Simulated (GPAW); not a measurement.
A working GPAW input for Cr2O3 (R-3c, 10 atoms in the cell) (DFT PBE, plane waves, GPAW PAW datasets PBE (gpaw-data 1.0.1)):

```python
from ase import Atoms
from ase.units import GPa
from gpaw import GPAW

atoms = Atoms(['Cr', 'Cr', 'Cr', 'Cr', 'O', 'O', 'O', 'O', 'O', 'O'],
              cell=[[2.526889, 1.458900, 4.549639],
                    [-2.526889, 1.458900, 4.549639],
                    [0.000000, -2.917800, 4.549639]],
              positions=[[-0.000000, 0.000000, 4.775074],
                         [0.000000, -0.000000, 8.873843],
                         [0.000000, 0.000000, 2.049385],
                         [-0.000000, 0.000000, 11.599532],
                         [0.762350, -1.597371, 7.961868],
                         [-0.762350, 1.597371, 5.687049],
                         [1.002189, 1.458900, 7.961868],
                         [-1.002189, -1.458900, 5.687049],
                         [-1.764539, 0.138471, 7.961868],
                         [1.764539, -0.138471, 5.687049]],
              pbc=True)

atoms.set_initial_magnetic_moments([3.0, 3.0, 3.0, 3.0, 0.0, 0.0, 0.0, 0.0, 0.0, 0.0])

calc = GPAW(spinpol=True,
            mode={'name': 'pw', 'ecut': 950},
            xc='PBE',
            kpts=(5, 5, 5),
            occupations={'name': 'methfessel-paxton', 'width': 0.1, 'order': 1},
            nbands=-18,
            convergence={'forces': 0.001},
            symmetry={'symmorphic': False, 'tolerance': 0.0005},
            maxiter=150)

atoms.calc = calc

energy = atoms.get_potential_energy()
print('Energy (eV):', round(energy, 6))
forces = atoms.get_forces()
print('Forces (eV/Ang):')
print(forces.round(5))
stress = atoms.get_stress()
print('Stress (GPa, Voigt):', (stress / GPa).round(4))
```

The run converged in 30 iterations: free energy E − TS (from the program's reference atoms) -88.0474 eV; Fermi level (on the code's own zero) 7.46 eV; largest force (vector length) 0.044 eV/Å; size of the cell's spin moment 12.00 μB; site moments (μB, in the program's spheres or projections) Cr 2.79, Cr 2.79, Cr 2.79, Cr 2.79, O -0.01, O -0.01, O -0.01, O -0.01, O -0.01, O -0.01. Each of these slips is then made, one at a time:

(1)
```diff
-            xc='PBE',
+            xc='AM05',
```

(2)
```diff
-            kpts=(5, 5, 5),
```

Question: Predict the outcome of each change.

Answer: 
(1) A functional for which no datasets are installed. The program stopped before any SCF iteration, with the message: FileNotFoundError: Could not find required PAW dataset file "Cr.AM05"..

(2) A single k-point (Gamma) for a small cell, too coarse a mesh even for an insulator such as Cr2O3. The run converged in 24 iterations without an error; against the sound input the free energy goes up by 108 meV/atom, the largest force goes from 0.044 to 0.465 eV/Å and the size of the net moment stays at 1.20 μB/atom.

The starting cell comes from a database of computed structures (which also holds hypothetical and non-ambient phases and stackings), without a prior relaxation at this level. Its lattice was rescaled by a random factor within 2.5 % of one. The magnetic order is the ferromagnetic one of the typed start, not the antiferromagnetic ground state of Cr2O3; other orders were not searched systematically.

Left out of this page: 3 runs of the series outside the window shown, repeating another row's setting, or not comparable; 1 run of the series held back from this collection.
